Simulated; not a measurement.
Antifluorite Na₂S, treated with LC-ωPBE (plane waves, PAW).

Settings: plane-wave cutoff 520 eV, 8×8×8 k mesh, scalar-relativistic PAW data made under PBE.

Computed at the level's own relaxed cell.

Give the computed elastic constant C11, Voigt–Reuss–Hill bulk modulus, Poisson ratio, elastic constant C12 and elastic constant C44.


elastic constant C11: 60.1 GPa
Voigt–Reuss–Hill bulk modulus: 32.1 GPa
Poisson ratio: 0.239
elastic constant C12: 18.1 GPa
elastic constant C44: 19.8 GPa

Elastic constants are with the ions relaxed.

The program is a first-principles code.
